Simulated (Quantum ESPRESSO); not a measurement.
Checking a run of Quantum ESPRESSO on Hf₂N₂O (P1, 20 atoms in the cell). The aim is a self-consistent single point with DFT, PBEsol, plane waves, GBRV 1.5 ultrasoft (PBESOL) pseudopotentials.

Input:

```fortran
&control
   calculation = 'scf'
   prefix = 'hf2n2o'
   outdir = './work'
   pseudo_dir = './'
   tprnfor = .true.
   tstress = .true.
/
&system
   ibrav = 0
   nat = 20
   ntyp = 3
   ecutwfc = 20
   ecutrho = 160
   occupations = 'fixed'
   nbnd = 88
/
&electrons
   conv_thr = 1.0d-9
   mixing_beta = 0.7
/
ATOMIC_SPECIES
Hf   178.4900  hf_pbesol_v1.uspp.F.UPF
N     14.0070  n_pbesol_v1.2.uspp.F.UPF
O     15.9990  o_pbesol_v1.2.uspp.F.UPF
ATOMIC_POSITIONS crystal
Hf    0.711270000    0.869720000    0.153130000
Hf    0.700900000    0.371620000    0.152620000
Hf    0.197100000    0.321970000    0.349220000
Hf    0.213680000    0.821750000    0.342080000
Hf    0.776750000    0.503330000    0.615240000
Hf    0.759900000    0.008930000    0.601160000
Hf    0.310180000    0.692390000    0.869030000
Hf    0.274820000    0.183990000    0.896740000
N     0.427990000    0.615120000    0.180260000
N     0.422270000    0.109820000    0.195480000
N     0.926260000    0.580790000    0.313560000
N     0.924740000    0.082700000    0.304830000
N     0.526600000    0.773040000    0.524630000
N     0.043490000    0.244120000    0.638190000
N     0.550210000    0.952070000    0.866010000
N     0.543100000    0.431830000    0.866720000
O     0.553980000    0.290370000    0.492410000
O     0.027700000    0.751700000    0.642010000
O     0.061200000    0.899640000    0.003980000
O     0.047850000    0.418870000    0.992700000
K_POINTS automatic
3 3 3  0 0 0
CELL_PARAMETERS bohr
  10.470507584     0.000000000     0.000000000
   0.019008755    12.504283752     0.000000000
   0.074162302     3.104769000    13.153646560
```

Output, abridged:

```
     G-vector sticks info
     --------------------
     sticks:   dense  smooth     PW     G-vecs:    dense   smooth      PW
     Sum        1665     833    237                58835    20825    3209

     bravais-lattice index     =            0
     lattice parameter (alat)  =      10.4705  a.u.
   [... lines left out ...]
        k(    4) = (   0.0000000   0.2791179   0.1994559), wk =   0.1481481
        k(    5) = (   0.0000000   0.2791179  -0.3312211), wk =   0.1481481
        k(    6) = (   0.3333333  -0.0005067  -0.0017598), wk =   0.1481481
        k(    7) = (   0.3333333  -0.0005067   0.2635787), wk =   0.1481481
        k(    8) = (   0.3333333  -0.0005067  -0.2670983), wk =   0.1481481
        k(    9) = (   0.3333333   0.2786112  -0.0676424), wk =   0.1481481
        k(   10) = (   0.3333333   0.2786112   0.1976961), wk =   0.1481481
        k(   11) = (   0.3333333   0.2786112  -0.3329809), wk =   0.1481481
        k(   12) = (   0.3333333  -0.2796246   0.0641228), wk =   0.1481481
        k(   13) = (   0.3333333  -0.2796246   0.3294614), wk =   0.1481481
        k(   14) = (   0.3333333  -0.2796246  -0.2012157), wk =   0.1481481

     Dense  grid:    58835 G-vectors     FFT dimensions: (  45,  54,  60)

     Smooth grid:    20825 G-vectors     FFT dimensions: (  30,  36,  40)

     Initial potential from superposition of free atoms

     starting charge     143.9999, renormalised to     160.0000

     negative rho (up, down):  9.572E-01 0.000E+00
     Self-consistent Calculation

     iteration #  1     ecut=    20.00 Ry     beta= 0.70

     negative rho (up, down):  8.651E-01 0.000E+00

     total energy              =   -1553.87354942 Ry
     estimated scf accuracy    <      13.21068222 Ry

     iteration #  2     ecut=    20.00 Ry     beta= 0.70

     negative rho (up, down):  8.729E-01 0.000E+00

     total energy              =   -1554.38334569 Ry
     estimated scf accuracy    <      15.13204789 Ry

     iteration #  3     ecut=    20.00 Ry     beta= 0.70

     negative rho (up, down):  8.844E-01 0.000E+00

     total energy              =   -1558.12776321 Ry
     estimated scf accuracy    <       0.81500450 Ry

   [... 14 blocks of this kind left out ...]

     iteration # 18     ecut=    20.00 Ry     beta= 0.70

     negative rho (up, down):  8.973E-01 0.000E+00

     total energy              =   -1558.31545500 Ry
     estimated scf accuracy    <          1.3E-09 Ry

     iteration # 19     ecut=    20.00 Ry     beta= 0.70

     negative rho (up, down):  8.973E-01 0.000E+00
     End of self-consistent calculation

     highest occupied, lowest unoccupied level (ev):    12.3336   13.3067

!    total energy              =   -1558.31545500 Ry
     estimated scf accuracy    <          1.6E-10 Ry

     convergence has been achieved in  19 iterations

     negative rho (up, down):  8.973E-01 0.000E+00

     Forces acting on atoms (cartesian axes, Ry/au):

     atom    1 type  1   force =    -0.00079122    0.00037532   -0.00411999
     atom    2 type  1   force =    -0.00558725    0.00054884   -0.00316920
     atom    3 type  1   force =    -0.00721418   -0.00088910    0.00210115
     atom    4 type  1   force =     0.01019056    0.00122301   -0.00218210
     atom    5 type  1   force =    -0.00888087    0.00090202   -0.01062972
   [... lines left out ...]
     Total force =     0.049690     Total SCF correction =     0.000016
   [... lines left out ...]

     negative rho (up, down):  8.973E-01 0.000E+00
          total   stress  (Ry/bohr**3)                   (kbar)     P=     -938.48
  -0.00645955  -0.00000394  -0.00001296         -950.23       -0.58       -1.91
  -0.00000394  -0.00639378   0.00000168           -0.58     -940.56        0.25
  -0.00001296   0.00000168  -0.00628563           -1.91        0.25     -924.65

   JOB DONE.
```

Problem. Can these results be used? Check the input.

Solution. The run is not sound. The plane-wave cutoff is far too low: `ecutwfc = 20` is read as 20 Ry, where 20 Ha (40 Ry) was meant, and `ecutrho` is too low with it. A bare number is read in the key's own unit, and eV, Ry (13.6 eV) and Ha (27.2 eV) lie far apart, so the setting ends up far from the one that was meant. To fix it, convert the value to the unit that the key expects. The run converged in 19 iterations without an error; against the sound input the free energy rises by 1.54 eV/atom, the pressure goes from -20.81 to -93.85 GPa, the largest force looks unchanged (0.499 and 0.503 eV/Å) only by chance, since it sits on another atom and single forces change much more, and the gap on the mesh goes from 1.061 to 0.973 eV.

The sound input it was made from differs as follows (other fixes are possible):
```diff
-   ecutwfc = 20
-   ecutrho = 160
+   ecutwfc = 40
+   ecutrho = 320
```

With that input, the run converged in 17 iterations: free energy E − TS -21232.7297 eV; top of the valence band (on the code's own zero) 12.17 eV; gap on the k-point mesh 1.06 eV; pressure -20.81 GPa; largest force (vector length) 0.499 eV/Å (DFT, PBEsol, plane waves, GBRV 1.5 ultrasoft (PBESOL) pseudopotentials).

On the sound input: the starting cell comes from a database of computed structures (which also holds hypothetical and non-ambient phases and stackings), without a prior relaxation at this level. Its lattice was rescaled by a random factor within 2.5 % of one. Spin-orbit coupling is off. With a pressure of about -21 GPa the cell is away from its equilibrium volume at this level.
